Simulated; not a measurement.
AlN (zinc blende; a metastable form), cell Al32N32, started from the crystal, held near 4 GPa [in the run: it stayed crystalline; mean temperature 313 K (target 300 K)]; MD at a mean temperature of 313 K and a mean pressure of 3.9 GPa, 2.7 ps sampled (in preparation the cell's shape was held), k-points: Γ only, no spin polarisation or spin-orbit coupling.

Prepared at the same level. Nuclei are classical, so zero-point motion is missing. On the run's last frame a denser k-mesh moved the forces by 0.012 eV/Å rms, the static pressure by 0.13 GPa and the free energy by -15 meV/atom, which is about how far such values are converged. Warnings of the run: stress scf threshold loose, symmetry auto disabled.

Q: Predict the Kohn-Sham gap at the supercell's Γ point, along the run; first peak of g(Al-N); first peak of g(N-N); N-Al-N angle from PBE.

A: 
Kohn-Sham gap at the supercell's Γ point, along the run: mean 3.06 eV, spread 0.04, from 2.90 to 3.15 eV
first peak of g(Al-N): 1.90 Å, height 15.7
first peak of g(N-N): 3.10 Å, height 13.4
N-Al-N angle: mean 109°, spread 3°, most frequent near 110°
